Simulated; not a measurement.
# SiC (zinc blende, 3C), cut as truncated octahedron centred on an atom, 437 atoms under the ending, 2.06 nm across, dimers on {100} faces, H-ended

Cell contents Si225C212H172 (609 atoms). Periodic boundary conditions, with empty space along the open directions.

Computed with PBE, support functions at accuracy medium on the grid of 420 eV (PAW).

Basis: localised support functions (accuracy medium) on a full density matrix. k-points: zone centre alone; occupations: fixed; spin polarisation not allowed. Scalar-relativistic, no spin-orbit coupling.

```json
{
  "electronic_character": "not metallic",
  "Kohn-Sham HOMO-LUMO gap": "2.50 eV",
  "weight_of_the_highest_filled_level_on_the_ending": "0.08",
  "weight_of_the_lowest_empty_level_on_the_ending": "0.07",
  "change_of_bonding_against_the_cut": "none",
  "number of neighbours within 2.270 Å (ending not counted)": "2 for 24 atoms, 3 for 148 atoms, 4 for 265 atoms",
  "mean C-Si distance (least to greatest)": "1.895 Å (1.874 to 1.907)",
  "cost_of_relaxation_and_final_run": "about 5 core-hours (a rough figure)"
}
```
